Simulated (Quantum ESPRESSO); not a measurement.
# Habitual settings against a tight run: CdS (P6_3mc, 8 atoms in the cell)

Self-consistent single point.

```
CdS
1.0
    4.19583     0.00000     0.00000
   -2.09791     3.63369     0.00000
    0.00000     0.00000    13.73607
Cd S
4 4
Direct
  0.00000   0.00000   0.00000
  0.00000   0.00000   0.50000
  0.66667   0.33333   0.75018
  0.33333   0.66667   0.25018
  0.00000   0.00000   0.81216
  0.00000   0.00000   0.31216
  0.66667   0.33333   0.56329
  0.33333   0.66667   0.06329
```

Level of theory: PBEsol, GBRV 1.5 ultrasoft (PBESOL) pseudopotentials (plane waves; Quantum ESPRESSO).

Base settings: ecutwfc = 40 Ry; ecutrho = 200 Ry; occupations = smearing; smearing = gaussian; degauss = 0.019992 Ry; potentials = {Cd: cd_pbesol_v1.uspp.F.UPF, S: s_pbesol_v1.4.uspp.F.UPF}; K_POINTS = automatic 9 9 3 0 0 0; conv_thr = 1e-09 Ry.

Tight run (finer mesh or higher cutoff; not a proven limit): ecutwfc: 40 Ry → 56 Ry; ecutrho: 200 Ry → 280 Ry; conv_thr: 1e-09 Ry → 7.3e-11 Ry; K_POINTS: automatic 9 9 3 0 0 0 → automatic 13 13 5 0 0 0. It gave top of the valence band (on the code's own zero) 4.86 eV; gap on the k-point mesh 0.89 eV; pressure -3.58 GPa; largest force (vector length) 0.082 eV/Å.

Quick runs, as changes from the base:
- A: the base itself
- B: ecutwfc: 40 Ry → 28 Ry; ecutrho: 200 Ry → 140 Ry; K_POINTS: automatic 9 9 3 0 0 0 → automatic 4 4 4 1 1 1
- C: ecutwfc: 40 Ry → 32 Ry; ecutrho: 200 Ry → 160 Ry; smearing: gaussian → marzari-vanderbilt; degauss: 0.019992 Ry → 0.0147 Ry; conv_thr: 1e-09 Ry → 7.3e-06 Ry; K_POINTS: automatic 9 9 3 0 0 0 → automatic 2 2 2 0 0 0
- D: ecutwfc: 40 Ry → 24 Ry; ecutrho: 200 Ry → 120 Ry; conv_thr: 1e-09 Ry → 7.3e-05 Ry; K_POINTS: automatic 9 9 3 0 0 0 → automatic 6 6 6 0 0 0
- E: ecutwfc: 40 Ry → 20 Ry; ecutrho: 200 Ry → 100 Ry; K_POINTS: automatic 9 9 3 0 0 0 → automatic 4 4 4 0 0 0
- F: ecutwfc: 40 Ry → 32 Ry; ecutrho: 200 Ry → 160 Ry; K_POINTS: automatic 9 9 3 0 0 0 → automatic 6 6 6 0 0 0

Dashes: pressure of C, D, not trusted under this conv_thr with d or f elements; time of C, E, under 30 s.

Gaps are read on each run's own mesh, which may miss the band edges.

The count of work is k-points × plane waves × bands × iterations; it is no time. Core times come from one kind of shared machine and are given to one figure; runs under 30 s give none.

The starting cell was generated: these elements placed on a structure prototype, without a prior relaxation; it need not be a known phase or ordering of this composition. Its lattice was rescaled by a random factor within 2.5 % of one. In the base run, with a pressure of about -3 GPa the cell is away from its equilibrium volume at this level.

```
run  energy less tight (meV/atom)  pressure less tight (GPa)  largest miss in a force vector (eV/Å)  gap on the mesh less tight (eV)  count of work / tight  core time / tight (rough)
---  ----------------------------  -------------------------  -------------------------------------  -------------------------------  ---------------------  -------------------------
A                            22.5                       0.52                                  0.001                           -0.001                   0.19                        0.2
B                            48.9                       0.63                                  0.007                            0.984                  0.052                       0.06
C                           273.4                          –                                  0.268                           -0.097                  0.015                          –
D                           141.4                          –                                  0.012                            0.013                  0.058                       0.05
E                          1098.4                     -42.64                                  0.016                            0.037                  0.035                          –
F                            49.2                       0.39                                  0.003                           -0.002                   0.16                        0.1
```

Among the runs at the tight run's level, the energy misses run from 22.5 to 1098.4 meV/atom.
